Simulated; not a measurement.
Subject: the energy of one form of Ga2O3 over another. The value is E(A) − E(B), in meV per atom.

A: Ga2O3 (corundum, R-3c), 10 atoms in the cell, k-point mesh 8×8×8 on the run's own vectors.
```xyz
10
Lattice="-2.5288 4.3801 0.0000 -5.0577 0.0000 0.0000 -2.5288 1.4600 4.5408" Properties=species:S:1:pos:R:3 pbc="T T T"
Ga    -7.5865     4.3801     1.9638
Ga    -2.5288     1.4600     2.5770
Ga    -5.0577     2.9200     0.3066
Ga    -5.0577     2.9200     4.2342
O     -4.2911     1.3277     3.4056
O     -5.8242     4.5124     1.1352
O     -6.8199     3.0524     3.4056
O     -3.2954     2.7877     1.1352
O     -4.0619     4.3801     3.4056
O     -6.0534     1.4600     1.1352
```

B: Ga2O3 (C2/m), 10 atoms in the cell, k-point mesh 12×6×12 on the run's own vectors.
```cif
data_Ga4O6
_chemical_formula_sum 'Ga4 O6'
_space_group_name_H-M_alt 'P 1'
_space_group_IT_number 1
_cell_length_a 3.08324
_cell_length_b 5.87725
_cell_length_c 6.41541
_cell_angle_alpha 103.291
_cell_angle_beta 103.904
_cell_angle_gamma 90.000
loop_
_space_group_symop_operation_xyz
  'x, y, z'
loop_
_atom_site_label
_atom_site_type_symbol
_atom_site_fract_x
_atom_site_fract_y
_atom_site_fract_z
_atom_site_occupancy
Ga1 Ga 0.34150 0.68577 0.68301 1
Ga2 Ga 0.65850 0.31423 0.31699 1
Ga3 Ga 0.91008 0.20525 0.82017 1
Ga4 Ga 0.08992 0.79475 0.17983 1
O1 O 0.50398 0.74333 0.00796 1
O2 O 0.49602 0.25667 0.99204 1
O3 O 0.82631 0.43567 0.65263 1
O4 O 0.17369 0.56433 0.34737 1
O5 O 0.16352 0.10922 0.32705 1
O6 O 0.83648 0.89078 0.67295 1
```

All numbers come from an electronic-structure code, plane waves with PAW, the program's default PAW set, cutoff 420 eV, 500 eV for r2SCAN. The structures are at rest with PBE; other levels are single points on them. HSE06 runs on coarser k-point meshes, mended by the PBE difference between the two meshes. Neutral cells; Fermi-Dirac smearing of at most 0.05 eV in the solids, energies taken to zero width. The lattices are those relaxed with PBE, so at other levels the solids can be strained, which adds to the spread. A dispersion term (D3(BJ), or D4 for r2SCAN) was computed beside these levels and is taken off wherever the name lacks it. Static lattices, no vibrational contributions. Cells are local rest points, mostly with their start's symmetry.

**Question.** What value does r2SCAN give?

**Answer.** 19 meV/atom for A less B, so Ga2O3 (C2/m) (B) lies lower.

**Question.** How does the value move with the functional?

**Answer.** 
```csv
Functional,value (meV/atom),less r2SCAN
HSE06,31,12
```

The levels span 12 meV/atom, from r2SCAN (19) to HSE06 (31).
